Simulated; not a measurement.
# Response to strain in CdTe

Consider CdTe in the zinc blende structure (space group F-43m, No. 216).

```
CELL_PARAMETERS angstrom
      0.00000     3.24436     3.24436
      3.24436     0.00000     3.24436
      3.24436     3.24436     0.00000
ATOMIC_POSITIONS crystal
  Cd 0.00000 0.00000 0.00000
  Te 0.25000 0.25000 0.25000
```

Cartesian axes are those of the cell as printed.

Strains are applied to the cell and any free atomic positions relax; under biaxial strain the out-of-plane vector relaxes too.

Calculations: Kohn–Sham DFT with the PBEsol functional, run with PAW and 420 eV plane waves, no spin-orbit coupling.

Candidates:
(a) biaxial strain −1.25 %, plane normal [111], relaxed out of plane
(b) biaxial strain −0.42 %, plane normal [111], relaxed out of plane
(c) biaxial strain −1.67 %, plane normal [111], relaxed out of plane
(d) biaxial strain +0.83 %, plane normal [111], relaxed out of plane

Notes on the quantities. energy relative to the base: free energy F.

Problem. Order them by energy relative to the base, highest first.

Solution. (c) biaxial strain −1.67 %, plane normal [111], relaxed out of plane (+4.4 meV/atom), (a) biaxial strain −1.25 %, plane normal [111], relaxed out of plane (+2.5 meV/atom), (d) biaxial strain +0.83 %, plane normal [111], relaxed out of plane (+1.0 meV/atom), (b) biaxial strain −0.42 %, plane normal [111], relaxed out of plane (+0.3 meV/atom)

Whether these cells are dynamically stable was not tested.
